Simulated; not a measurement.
Start of a relaxation of (Si)5/(GaP)1 zinc blende (110) superlattice on Si:

```
CELL_PARAMETERS angstrom
      3.86904     0.00000     0.00000
      0.00000     5.46735     0.00000
      0.00000     0.00000    11.63118
ATOMIC_POSITIONS crystal
  Si 0.00000 0.00000 0.00000
  Si 0.50000 0.25000 0.00000
  Si 0.50000 0.50000 0.16632
  Si 0.00000 0.75000 0.16632
  Si 0.00000 0.00000 0.33264
  Si 0.50000 0.25000 0.33264
  Si 0.50000 0.50000 0.49897
  Si 0.00000 0.75000 0.49897
  Si 0.00000 0.00000 0.66529
  Si 0.50000 0.25000 0.66529
  Ga 0.50000 0.50000 0.83264
  P  0.00000 0.75000 0.83264
```

Method: PBE (plane waves to 420 eV, PAW). Scalar-relativistic, without spin–orbit coupling. Its k-point mesh 6×5×2, Fermi–Dirac width 0.01 eV.

Held fixed: cell quantities a, b, angles; free forces relaxed under 0.02 eV/Å.

### Question
What does it relax into, and how much energy is released?

### Answer
The energy falls by 0.079 eV, and the end has space group Pmm2, which the start had and the run cannot lower.

```
CELL_PARAMETERS angstrom
      3.86904     0.00000     0.00000
      0.00000     5.46735     0.00000
      0.00000     0.00000    11.62602
ATOMIC_POSITIONS crystal
  Si 0.00000 0.00321 0.99926
  Si 0.50000 0.25155 0.00064
  Si 0.50000 0.49280 0.16761
  Si 0.00000 0.74265 0.16449
  Si 0.00000 0.99417 0.33264
  Si 0.50000 0.24414 0.33264
  Si 0.50000 0.49280 0.49768
  Si 0.00000 0.74265 0.50080
  Si 0.00000 0.00321 0.66603
  Si 0.50000 0.25155 0.66465
  Ga 0.50000 0.50994 0.83264
  P  0.00000 0.77135 0.83264
```
